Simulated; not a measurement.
Worked example: self-consistent single point of Ni3Hg (Pm-3m, 4 atoms in the cell) in the unnamed code.

Level of theory: LDA (PW92), PAW files made with PBE (plane waves; the unnamed code).

```
CELL_PARAMETERS angstrom
      3.74491     0.00000     0.00000
      0.00000     3.74491     0.00000
      0.00000     0.00000     3.74491
ATOMIC_POSITIONS crystal
  Ni 0.00000 0.50000 0.50000
  Ni 0.50000 0.00000 0.50000
  Ni 0.50000 0.50000 0.00000
  Hg 0.00000 0.00000 0.00000
```
Moments meant for the start (each program seeds them in its own way; μB, in the order of the atoms Ni Ni Ni Hg): 2.0 2.0 2.0 0.0.

Reference input (self-consistent single point, DFT, PBEsol, plane waves, PAW files made with PBE): basis.ecutwfc = 420 eV; kpoints.mp_grid.grid = 9 9 9; hamiltonian.xc = pbesol; hamiltonian.pseudopotentials = {kind: paw} (the program's default PAW files); magnetization.spin_polarized = true; scf.occupations.method = fermi_dirac; scf.occupations.width = 0.1 eV. This run's input differs from it in these lines:

Unnamed-code input:
```diff
@@ -16,3 +16,3 @@
 hamiltonian:
-  xc: pbesol
+  xc: lda
   pseudopotentials:
```

The program printed (abridged):

```
SCF iter   1: F=—  HF=-30841.412413 eV  |F-HF|=—  |Δ(HF+E_count)|=         —  Δρ=1.55e-1 (↑1.52e-1 ↓1.55e-1)  dr2=4.85e0  dr2_m=1.08e1  M=1.771 μB ∫|m|=1.924 μB  β_m=0.30  ethr=3.10e-3  ⟨swp⟩=6.8  Hψ=11509  notcnv=0  defer=2
Mixer restart at iter 1: flushing history
all-band conjugate gradients solve this SCF's bands
preconditioner: auto → Kerker (q_TF=auto, 2.889 Å⁻¹)
   [... lines left out ...]
SCF iter  12: F=—  HF=-30843.510274 eV  |F-HF|=—  |Δ(HF+E_count)|=   1.59e-7  Δρ=3.16e-6 (↑3.16e-6 ↓3.05e-6)  dr2=1.31e-8  dr2_m=1.23e-11  M=0.720 μB ∫|m|=0.801 μB  β_m=0.98  ethr=1.95e-9  ⟨swp⟩=2.0  Hψ=4214  notcnv=0  defer=253
SCF iter  13: F=-30843.510274 eV  HF=-30843.510274 eV  |F-HF|=5.03e-9  |Δ(HF+E_count)|=   5.09e-9  Δρ=2.46e-6 (↑1.55e-6 ↓2.46e-6)  dr2=5.91e-9  dr2_m=1.10e-10  M=0.720 μB ∫|m|=0.801 μB  ethr=1.76e-11  ⟨swp⟩=8.1  Hψ=14164  notcnv=0
SCF 1 converged in 13 iterations: F = -30843.510274 eV  dr2 = 5.91e-9
Magnetization: 0.7198 μB (37.3599 up, 36.6401 down)
Absolute magnetization: 0.8012 μB (∫|ρ↑−ρ↓|, with the PAW one-centre terms)
Spin contamination: 0.0048 ħ² per cell (⟨S²⟩ above its minimum at these occupations)
Per-site moments (μB) at R_I (Å): [(0.25147971688613735, 1.092321143072492), (0.2514797168861373, 1.092321143072492), (0.2514797168861374, 1.092321143072492), (-0.0019163769351108915, 1.092321143072492)]
Free energy (F): -30843.510274 eV
Internal energy: -30843.321162 eV  (E = F + TS)
E sigma→0 (E₀):  -30843.415718 eV
Entropy (-TS):   -0.189112 eV (-47.278 meV/atom)
Fermi energy:    17.550920 eV
--- Forces (eV/Å), atoms counted from 1 ---
  atom   1  Ni     0.00000000    -0.00000000    -0.00000000
   [... zero for the other atoms too ...]
--- Stress (GPa, compression-positive) ---
      -13.309334       0.000000       0.000000
        0.000000     -13.309334       0.000000
        0.000000       0.000000     -13.309334
  P = ⅓ Tr σ = -13.3093 GPa (-133.093 kbar)
  The stress holds the Pulay correction. Without it, at fixed plane waves, as pw.x and ABINIT print it: P = -13.3716 GPa
```

The run converged in 13 iterations. Against the reference run the pressure goes from -7.39 to -13.31 GPa and the size of the net moment goes from 0.24 to 0.18 μB/atom.

The starting cell comes from a database of computed structures (which also holds hypothetical and non-ambient phases and stackings), without a prior relaxation at this level. The moments shrank to a small part of their start, a low-spin state that need not be the lowest. With a pressure of about -13 GPa the cell is away from its equilibrium volume at this level. The unnamed code's pressure includes its estimate of the finite-basis (Pulay) stress.
